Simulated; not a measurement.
Junctions of AlN and GaN (0001), wurtzite type, 6/6 superlattices on the lattice of GaN with an added in-plane strain; offsets are GaN less AlN, HSE06 edges on the PBE line-up. Strains without a usable line-up are left out.

Levels used, each named beside its values: PBE (plane waves to 420 eV, PAW); HSE06 (plane waves to 420 eV, PAW). Geometries and values that name no level are of the first. No spin–orbit coupling; PBE gaps are too small against experiment. HSE06 ran on meshes of its own (9×9×4); its edges and gaps are taken over the mesh and over extra points off it, mostly where PBE has its edges.

```tsv
lattice	added strain (%)	valence offset (eV)
GaN	-2	0.60
GaN	-1	0.45
GaN	0	0.30
GaN	1	0.21
GaN	2	withheld
GaN	3	0.06
```

Problem. Fit y = a + b x to the rows shown by least squares, with x the second column and y the third, and predict the withheld row.

Solution. The fit gives a = 0.345 and b = -0.107, with a root-mean-square miss of 0.034 on the rows shown. At x = 2 it predicts 0.13; the run gives 0.14, a miss of -0.01.
